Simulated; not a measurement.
Start from HgSe in the zinc blende structure (space group F-43m, No. 216; a = 6.063 Å). Axes: x, y, z lie along the cube axes.

All numbers come from LDA/PAW, scalar-relativistic without spin-orbit coupling.

Before the change:

The pressure comes out as 0.0 GPa and the shortest interatomic distance comes out as 2.625 Å. The band gap is zero.

It is then changed as follows: the cell is compressed by 0.50 % along z with no lateral relaxation, atoms relaxed at fixed cell.

Problem. Predict the new energy relative to the base.

Solution. The energy is nearly the same.

Problem. How does this affect the pressure?

Solution. The pressure (mean of the normal stresses, compression positive) goes from zero to 0.3 GPa.

Problem. What does the calculation give for the shortest interatomic distance after the change?

Solution. The shortest interatomic distance falls by 0.004 Å, from 2.625 Å to 2.621 Å.

Problem. What happens at Γ to the levels that touch at the Fermi level before the change?

Solution. They split by about 0.02 eV, because the strain lifts their degeneracy. This is a splitting at Γ and not a full band gap: without spin-orbit coupling, the bands still cross close to Γ along x and y.

Spin-orbit coupling, missing from the scalar runs, can matter with Hg. The cells carry an imposed strain or load. Stability against distortions was not tested. All final runs are without spin polarisation. The splitting under strain is smaller than the smearing width of 0.05 eV. Unstrained HgSe is a zero-gap semimetal in experiment too.
